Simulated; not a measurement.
Start from MgTe in the wurtzite structure (space group P6_3mc, No. 186; a = 4.6085 Å, c = 7.5007 Å).

It is then changed as follows: an isotropic linear strain of +0.45 %; the atoms relax in the strained cell.

Levels (PAW): PBE (420 eV, no spin-orbit coupling); r2SCAN (500 eV, no spin-orbit coupling); HSE06 (420 eV, spin-orbit coupling left out); PBE+SOC (420 eV, with spin-orbit coupling).

At the geometry relaxed with PBE, these levels gave the following band gaps, in shuffled order: (a) 3.00 eV, (b) 3.15 eV, (c) 2.31 eV, (d) 2.05 eV.

**Question.** Match each gap to its level.

**Answer.** (a) r2SCAN; (b) HSE06; (c) PBE; (d) PBE+SOC.

The other levels were not relaxed again; they use the same geometry. The hybrid gap comes from the SCF mesh plus the semilocal run's edge points and a few special points and is an upper bound. Differences between runs with and without spin-orbit coupling are approximate. With Te present, leaving out spin-orbit coupling can shift gaps and masses markedly. Relaxations can't break the symmetry they start with, and stability was not tested.
